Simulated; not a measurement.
A computed series for Li2S: response to strain

The parent structure is Li$_{2}$S in the anti-fluorite structure (space group Fm-3m, No. 225; a = 5.706 Å). Axes: x, y, z lie along the cube axes.

Strains are applied to the cell and any free atomic positions relax; under biaxial strain the out-of-plane vector relaxes too.

Method: plane-wave PAW DFT at the PBE level (unnamed code 420 eV), no SOC.

```tsv
biaxial strain, plane normal [001], relaxed out of plane (%)	out-of-plane strain (%)
0	0.00
0.5	?
1	-0.44
1.5	-0.65
2	-0.86
2.5	-1.06
3	-1.26
```

**Question.** Fit ε⊥ = −νε + γε² (strains in %) to the rows shown and predict the withheld row.

**Answer.** Least squares on the printed values gives ν = 0.45 (the biaxial Poisson response) and γ = 0.010 (largest residual 0.00 %); this predicts -0.22 %, and the run gives -0.23 %, in agreement.

No phonon test of stability was made.
